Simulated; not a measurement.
Structure of amorphous germanium telluride (Ge16Te32) (periodic cell):

```xyz
48
Lattice="10.6525 -0.6263 -0.5077 -0.6263 11.5673 -0.0156 -0.5077 -0.0156 11.2787" Properties=species:S:1:pos:R:3 pbc="T T T"
Ge     9.9762     2.2702     4.4139
Ge     3.5330     4.6162     6.7035
Ge     8.1770     8.2514    -0.1564
Ge     0.0635     9.2216     9.3006
Ge     1.1054     4.5160     1.6274
Ge     3.0892     1.3717     5.0719
Ge     6.7335    -0.2964     5.9694
Ge     4.2630     6.8625     3.1253
Ge     6.4082     0.5089    -0.1866
Ge     4.8836     8.0993     8.8115
Ge     0.0975     4.9281     8.3656
Ge     9.2864     2.8536     0.3021
Ge     1.7399     3.4895    10.1371
Ge     0.0003     9.0918     5.2766
Ge     2.8362     0.7375     0.9947
Ge     8.8775     2.5179     8.1498
Te     2.5514     6.8376     0.5727
Te     7.3896     3.7169     2.3240
Te     1.6526     6.8996     6.0311
Te     6.7048    10.3293     9.4447
Te     3.1768     1.1099     9.5977
Te    -0.7077     6.7036    10.3618
Te     9.8566     5.7189     2.1387
Te     8.5209    10.5830     4.3656
Te     4.0367    10.3348     1.7726
Te     8.3902     0.7894     1.8290
Te     2.7283     9.3988    10.0509
Te     4.2483     3.1770     1.0707
Te     5.7672     6.0544     5.6291
Te     1.1034     1.5804     2.9931
Te     7.4939     5.9828     8.1702
Te     1.1760     2.5312     7.0054
Te    -0.4763     1.4584    10.5204
Te     7.2908     8.4795     2.4237
Te     1.1810     8.4574     2.6797
Te    10.0026    -0.3904     7.2574
Te     6.7549     3.0662     9.7465
Te     4.8776     2.0845     7.3141
Te     1.8493    10.6602     6.5761
Te     9.7574     4.9443     5.2300
Te     5.4644     0.6701     3.6868
Te     4.1349     8.7911     6.1556
Te     3.6734     5.4163     9.3442
Te     8.2615     8.2742     6.3724
Te     6.1283     6.1065     1.1672
Te    -0.0649    10.3305     0.5963
Te     3.2415     4.3237     3.5259
Te     7.5515     2.4977     5.7411
```

All values below come from PBE-D3(BJ), scalar-relativistic without spin-orbit coupling, PAW (unnamed code default set, large-core Te) (plane waves to 420 eV).

The cell was made by melting and quenching with the CHGNet potential and then relaxed with DFT. The hot cell started wider than the set density and was brought back towards it in steps. It is the lowest in DFT energy of 4 quenches. It is a model cell: composition and starting density were chosen by hand, and all elements were melted together. The geometry includes D3(BJ) dispersion. Its density started from a set value of 5.52 and ended at 6.30 g/cm³. Cooling (nominally 42 K/ps over its main leg) ran many orders faster than in experiment, which tends to leave more defects and strain. Values belong to this one cell and scatter from quench to quench. Volume and shape were free in the relaxation. Stress components on the final sampling reach 0.8 GPa. On a 2×2×2 Γ-centred mesh force components of up to 0.57 eV/Å stay, since the relaxation ran on one k-point at (1/4, 1/4, 1/4).

Cut-offs for bonds: Ge-Ge 2.85 Å, Ge-Te 3.14 Å, Te-Te 3.31 Å.

### Question
Give the coordination numbers, mean bond lengths and angles.

### Answer

```yaml
Mean coordination of Ge: 4.12 (4 with 3, 6 with 4, 6 with 5)
Mean coordination of Te: 3.88 (11 with 3, 16 with 4, 3 with 5, 2 with 6)
Mean Te-Te bond: 3.074 Å (spread 0.122 Å, 32 counted)
Mean Ge-Te bond: 2.868 Å (spread 0.092 Å, 60 counted)
Mean Ge-Ge bond: 2.739 Å (spread 0.096 Å, 3 counted)
Bond angle at Ge: mean 104.3°, spread 26.4°
Bond angle at Te: mean 104.0°, spread 30.3°
```
